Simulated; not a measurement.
Consider SrTiO₃ in the cubic perovskite structure (space group Pm-3m, No. 221; a = 3.936 Å). Axes: x, y, z lie along the cube axes.

Method: PBE (plane waves to 420 eV, PAW, no spin-orbit coupling).

Strains are applied to the cell and any free atomic positions relax; under biaxial strain the out-of-plane vector relaxes too.

One change was made to it. Results:

The smallest direct gap is nearly the same (2.20 eV against 2.21 eV); the shortest interatomic distance drops by 0.035 Å to 1.933 Å.

What was done to the base?
(A) biaxial strain −3.00 %, plane normal [001], relaxed out of plane
(B) biaxial strain −1.80 %, plane normal [001], relaxed out of plane
(C) biaxial strain −1.20 %, plane normal [001], relaxed out of plane

B, biaxial strain −1.80 %, plane normal [001], relaxed out of plane. For comparison, the shortest interatomic distance in the other runs: biaxial strain −1.20 %, plane normal [001], relaxed out of plane gives 1.945 Å; biaxial strain −3.00 %, plane normal [001], relaxed out of plane gives 1.909 Å.

Stability against distortions was not tested. The final runs are not spin-polarised. Many cubic perovskites are stable only at high temperature; tilts and polar distortions were not tested.

The program is an electronic-structure code.
